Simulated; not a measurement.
Base system: Ge in the diamond structure (space group Fd-3m, No. 227; a = 5.7622 Å). Axes: x, y, z lie along the cube axes.

Method: PBE, PAW, cutoff 420 eV, no spin-orbit coupling, earlier PAW set.

For the base:

- Pressure = 0.0 GPa
- Shortest interatomic distance = 2.495 Å
- Band gap = zero

One thing is altered: biaxial strain −2.41 %, plane normal [001], relaxed out of plane (Cartesian); in-plane vectors clamped, the third vector and the atoms free.

Q: What happens to the pressure, energy relative to the base, shortest interatomic distance and band gap?

A: The pressure (mean of the normal stresses, compression positive) goes from zero to 2.0 GPa; the energy increases by 10 meV/atom; the shortest interatomic distance drops by 0.025 Å, from 2.495 Å to 2.470 Å; the band gap is still zero.

Whether these cells are dynamically stable was not tested. The zero or small gap of Ge can change with the level of theory.
